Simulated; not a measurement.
Starting geometry of a relaxation of a model of amorphous In₉Ga₉Zn₉O₄₁Nb₂, as a machine-learned potential (CHGNet) left it. It is a model cell: composition and starting density were chosen by hand, and all elements were melted together.

```xyz
70
Lattice="9.6158 0.0000 0.0000 0.0000 9.6158 0.0000 0.0000 0.0000 9.6158" Properties=species:S:1:pos:R:3 pbc="T T T"
In     8.6128     4.3307     6.8460
In     6.5814     8.4365     1.4691
In     8.9249     0.3606     3.7660
In     2.7048     7.7415     8.5877
In     4.5534     1.9297     9.4455
In     3.5248     6.5728     5.7403
In     4.6948     5.4156     9.3920
In     5.6164     5.2722     3.4205
In     2.1766     6.7115     2.6911
Ga     5.0145     2.7118     5.9813
Ga     1.0623     0.9621     8.5174
Ga     1.7386     1.9271     2.0966
Ga     9.5387     4.1940     3.1353
Ga     3.5541     9.2491     1.3724
Ga     6.5562     6.7353     6.9768
Ga     0.0087     8.3856     0.7045
Ga     7.7504     5.4274     0.4994
Ga     8.4806     6.5430     4.2233
Zn     5.0026     9.1090     7.8317
Zn     1.2806     4.8191     0.0898
Zn     7.2924     1.1047     6.9290
Zn     6.2602     8.6516     4.8313
Zn     2.8207     3.6859     4.3252
Zn     4.9674     1.3602     3.3302
Zn     2.2748     3.4521     7.3385
Zn     7.4897     2.9303     4.4233
Zn     0.2874     7.5994     6.7383
O      2.7103     6.1100     0.5449
O      5.9879     5.9187     1.3737
O      0.6352     8.6547     8.5721
O      8.6056     1.3478     8.4243
O      3.5595     3.6824     9.0427
O      3.6339     4.0391     6.0716
O      1.7396     8.4535     1.5859
O      6.6933     8.6232     6.9386
O      1.3532     0.9207     3.6170
O      5.4941     3.1509     3.9838
O      0.3639     9.1563     5.5654
O      6.8522     3.1414     6.3879
O      2.9148     0.3637     9.2078
O      9.3361     3.5032     4.9950
O      0.7073     1.8656     0.5551
O      5.2182     1.4673     7.4743
O      3.5745     5.5366     3.7412
O      4.6851     6.5795     7.6665
O      1.7435     1.5148     6.8873
O      8.5741     0.0274     1.6061
O      7.1534     5.4560     8.2383
O      6.3508     1.0093     0.6724
O      4.7242     8.2930     0.1626
O      3.6986     1.5116     4.9338
O      0.5542     5.9908     3.7582
O      7.2131     3.5280     0.3856
O      5.6678     6.7040     5.1680
O      1.7577     3.6516     2.7438
O      8.5866     2.4324     2.6174
O      8.1092     7.3304     0.4867
O      3.3756     8.7900     6.7023
O      2.6884     8.1134     4.3524
O      0.6141     4.0289     8.1033
O      1.8611     6.4861     7.0679
O      4.9987     9.0604     2.7895
O      7.6582     5.0258     3.5297
O      3.5799     1.5288     1.8280
O      7.1380     0.8555     4.8262
O      9.3845     4.9661     1.2922
O      7.7165     8.0612     3.5321
O      8.3975     6.4421     6.1153
Nb     2.2696     0.1490     5.3628
Nb     8.1110     1.9356     0.6532
```

Calculation: PBE, scalar-relativistic without spin-orbit coupling (plane waves to 420 eV, PAW). Sampling: the zone centre alone; Fermi-Dirac width 0.02 eV; no spin polarisation. The cell may change its shape at fixed volume.

Cut-offs for bonds: In-In 3.12 Å, In-Ga 2.90 Å, In-Zn 2.90 Å, In-O 2.64 Å, In-Nb 3.12 Å, Ga-Ga 2.68 Å, Ga-Zn 2.68 Å, Ga-O 2.34 Å, Ga-Nb 2.90 Å, Zn-Zn 2.68 Å, Zn-O 2.62 Å, Zn-Nb 2.90 Å, O-O 1.58 Å, O-Nb 2.53 Å, Nb-Nb 3.12 Å. Two cations that share two anions don't count as bonded, nor two that share one unless they lie closer than In-In 3.04 Å, In-Ga 2.82 Å, In-Zn 2.82 Å, In-Nb 3.04 Å, Ga-Ga 2.61 Å, Ga-Zn 2.61 Å, Ga-Nb 2.82 Å, Zn-Zn 2.61 Å, Zn-Nb 2.82 Å, Nb-Nb 3.04 Å.

Q: What does the relaxation do?

A: The energy falls by 24 meV/atom in 37 steps, and the largest force component goes from 0.54 to 0.025 eV/Å. The calculation finished and met its thresholds. The cell, cubic at the start, distorts strongly at fixed volume: its lattice vectors end at (9.14, 0.09, -0.06), (0.09, 10.39, -0.11) and (-0.06, -0.11, 9.36) Å. Stress components of up to 0.9 GPa stay. Mean coordination at one set of cut-offs (metal atoms count anions alone where O, N, F or Cl are present): In 5.67 to 5.33, Ga 4.78 to 4.78, Zn 4.44 to 4.67, O 3.56 to 3.54, Nb 6.00 to 6.00.

Q: How do the atoms move (Å, apart from the cell's own change and a common shift)?

A: 
```csv
atom,dx,dy,dz
Zn25,-0.70,-0.30,-0.85
Zn22,-0.78,-0.40,-0.18
O49,-0.14,0.54,0.40
Zn23,0.41,-0.03,-0.38
O35,-0.43,-0.08,-0.32
In3,-0.16,-0.40,0.12
In6,-0.21,-0.39,-0.03
O59,0.43,-0.11,0.05
O51,0.20,-0.37,0.10
O32,0.06,0.19,0.37
Zn20,0.34,-0.18,-0.12
O38,0.09,-0.36,-0.14
Zn19,-0.11,0.37,-0.05
O41,0.26,0.25,0.13
O54,-0.09,-0.34,0.00
Zn26,0.33,-0.09,0.03
O46,-0.21,-0.18,-0.18
O58,-0.25,0.04,0.20
O33,-0.22,-0.23,-0.08
O66,0.31,0.09,-0.02
O40,0.08,0.30,-0.06
Zn21,0.05,0.31,-0.06
O53,0.22,0.17,-0.14
Ga12,-0.20,-0.11,0.21
Zn24,0.29,-0.04,-0.05
In2,0.01,-0.29,0.05
In5,-0.16,0.20,0.14
O65,0.09,0.27,-0.02
Ga13,0.18,0.21,-0.01
In1,-0.13,0.21,0.11
O42,-0.10,-0.22,0.09
O67,-0.16,-0.16,0.12
O36,-0.14,-0.17,0.10
O56,0.08,0.22,-0.05
O52,0.19,0.12,0.08
O50,0.07,0.20,-0.10
Ga17,0.21,0.09,0.05
O57,0.23,-0.03,0.05
Nb70,-0.07,0.20,0.07
O43,0.07,0.19,0.10
O63,0.21,0.05,0.07
O48,-0.10,0.17,0.10
O47,-0.20,-0.04,0.06
Ga16,0.01,0.21,0.01
In9,0.14,0.14,-0.07
O64,-0.08,-0.06,0.18
Ga14,0.03,0.19,-0.08
In8,0.11,-0.17,0.01
Ga15,-0.15,0.12,-0.03
O37,-0.17,0.01,-0.09
In7,0.18,-0.05,-0.03
O55,0.00,-0.18,-0.03
In4,0.08,-0.16,0.04
O39,0.01,0.15,-0.10
O44,-0.01,-0.09,-0.15
O45,-0.15,-0.10,0.00
O29,0.15,0.03,0.08
O28,0.13,0.10,0.00
Zn27,-0.09,0.07,0.12
O61,-0.14,-0.03,0.06
Nb69,0.10,-0.11,0.01
O68,-0.06,0.05,0.12
O34,0.12,0.04,-0.05
O60,-0.02,-0.13,-0.04
Ga18,0.06,0.04,0.10
O30,0.05,0.10,-0.01
O62,0.09,0.04,-0.02
O31,-0.09,-0.01,0.04
Ga10,-0.08,-0.04,0.01
Ga11,-0.04,-0.04,-0.03
```
